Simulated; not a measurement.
Here is the system:

```
CELL_PARAMETERS angstrom
      0.02538     2.95134     2.95134
      2.95134     0.02538     2.95134
      2.97672     2.97672     0.00000
ATOMIC_POSITIONS crystal
  Pb 0.00000 0.00000 0.00000
  S  0.50000 0.50000 0.50000
```

No spin polarisation.

Level of theory: PBEsol (plane waves to 420 eV, PAW, spin-orbit coupling left out). Γ-centred 10×10×10 mesh, Fermi–Dirac width 0.05 eV.

Predict the pressure (mean of the normal stresses, compression positive).

0.0 kbar.

What is the computed gap character?

Indirect, S → R.

With Pb present, leaving out spin-orbit coupling can change the band edges. The cells carry an imposed strain or load. No phonon test of stability was made. The cell was made from PbS in the rock salt structure (space group Fm-3m, No. 225) by this change: tensor shear ε_xy = +0.86 %. The zero or small gap of PbS can change with the level of theory.

The program is a first-principles code.
